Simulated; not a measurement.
Start of a relaxation of hcp Ti (0 0 1) on beta Ga2O3 (-2 0 1) (film strained to the substrate, faces as cut), prepared with a machine-learned potential:

```
CELL_PARAMETERS angstrom
      3.08342     0.00000     0.01024
      1.54171     7.48293    -0.02390
      0.33450    -0.09078    21.77505
ATOMIC_POSITIONS crystal
  Ga 0.02622 0.05903 0.08398
  Ga 0.31096 0.44129 0.08838
  Ga 0.63595 0.76190 0.17149
  Ga 0.85074 0.29169 0.21893
  Ga 0.17798 0.61164 0.30509
  Ga 0.49133 0.98403 0.30551
  Ga 0.82001 0.30457 0.39139
  Ga 0.04727 0.83806 0.43899
  Ga 0.37935 0.15349 0.52378
  Ga 0.68603 0.53891 0.52342
  O  0.55382 0.97928 0.13070
  O  0.76489 0.52480 0.03479
  O  0.37559 0.19988 0.02880
  O  0.86843 0.30720 0.13172
  O  0.03510 0.87844 0.01665
  O  0.19456 0.65236 0.14120
  O  0.71498 0.52448 0.35236
  O  0.95368 0.07276 0.25885
  O  0.62045 0.74446 0.25814
  O  0.05209 0.85228 0.35262
  O  0.28828 0.40965 0.24605
  O  0.38406 0.18318 0.36631
  O  0.91749 0.06973 0.57977
  O  0.15281 0.61720 0.47831
  O  0.81774 0.28664 0.47962
  O  0.26499 0.37182 0.59172
  O  0.49086 0.94228 0.47171
  O  0.59753 0.70144 0.59354
  Ti 0.13361 0.61961 0.64980
  Ti 0.47595 0.93673 0.63992
  Ti 0.80406 0.27908 0.64355
  Ti 0.57223 0.71416 0.75076
  Ti 0.90258 0.04419 0.74524
  Ti 0.23709 0.38266 0.75339
  Ti 0.10092 0.62114 0.86610
  Ti 0.42104 0.94555 0.85678
  Ti 0.75871 0.28582 0.85848
  Ti 0.54947 0.72543 0.97516
  Ti 0.76341 0.06336 0.95625
  Ti 0.13780 0.38288 0.96126
```

Method: PBE (plane waves to 420 eV, PAW). Scalar-relativistic, without spin–orbit coupling; the runs are not spin-polarised. Its k-point mesh 9×4×1, Fermi–Dirac width 0.05 eV.

Held fixed: cell quantities a, b, gamma; free forces relaxed under 0.04 eV/Å.

Problem. What does it relax into, and how much energy is released?

Solution. The energy falls by 1.299 eV, and the end has space group P1.

```
CELL_PARAMETERS angstrom
      3.08340    -0.00027    -0.01575
      1.54161     7.48174    -0.13689
      0.15138    -0.38222    21.65398
ATOMIC_POSITIONS crystal
  Ga 0.95136 0.04109 0.08985
  Ga 0.25665 0.41769 0.08591
  Ga 0.59467 0.74204 0.17031
  Ga 0.82416 0.28096 0.22028
  Ga 0.16052 0.60731 0.30583
  Ga 0.47628 0.97606 0.30503
  Ga 0.81216 0.30217 0.39018
  Ga 0.04241 0.84100 0.44083
  Ga 0.37802 0.16761 0.52467
  Ga 0.69175 0.54003 0.52255
  O  0.48498 0.96901 0.13564
  O  0.70443 0.50960 0.02804
  O  0.36289 0.18980 0.02621
  O  0.81966 0.29070 0.12989
  O  0.02438 0.87148 0.02125
  O  0.15085 0.62997 0.13906
  O  0.70314 0.52090 0.35246
  O  0.93389 0.06199 0.25789
  O  0.59739 0.73443 0.25724
  O  0.03940 0.84870 0.35360
  O  0.26236 0.40407 0.24411
  O  0.37354 0.18007 0.36572
  O  0.92168 0.07944 0.57964
  O  0.15391 0.61699 0.47674
  O  0.81510 0.29428 0.47930
  O  0.26500 0.39229 0.58102
  O  0.48515 0.95472 0.47112
  O  0.60965 0.70200 0.59314
  Ti 0.14980 0.62039 0.65054
  Ti 0.48714 0.94493 0.64305
  Ti 0.81795 0.28445 0.64803
  Ti 0.60187 0.71414 0.75538
  Ti 0.93680 0.04243 0.74867
  Ti 0.26629 0.38438 0.75153
  Ti 0.13794 0.64338 0.86457
  Ti 0.47260 0.97054 0.85954
  Ti 0.80527 0.30515 0.85858
  Ti 0.58636 0.74478 0.97125
  Ti 0.91887 0.07648 0.96063
  Ti 0.25379 0.40567 0.96123
```
